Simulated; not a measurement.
A junction of AlP and GaAs (wurtzite type) with the (0001) plane, the lattice of AlP, plain interfaces has a valence offset of +1.20 eV and a conduction offset of -0.34 eV (GaAs less AlP; cell of 6/6 layers).

Plane-wave PAW runs of the program at 420 eV without spin–orbit coupling: superlattices relaxed at PBE give the line-up of the potential, and HSE06 the edges of the strained bulks, on coarser meshes and at the points of PBE's edges. Conduction edges are the lowest valleys, and lattices are PBE's, which mostly lie over measured ones. Materials are held in the type named, stable or not, and perovskites are cubic and untilted by symmetry.

The pair is picked from cases where an offset moves by 0.05 eV or more; larger jumps than 0.2 eV per 1 % of strain, or 0.6 eV, are left out as doubtful line-ups.

Problem. How do they change on going to the (10-10) plane (cell of 4/4 layers)?

Solution. The valence offset moves by -0.06 eV to +1.14 eV, and the conduction offset moves by -0.38 eV to -0.72 eV.
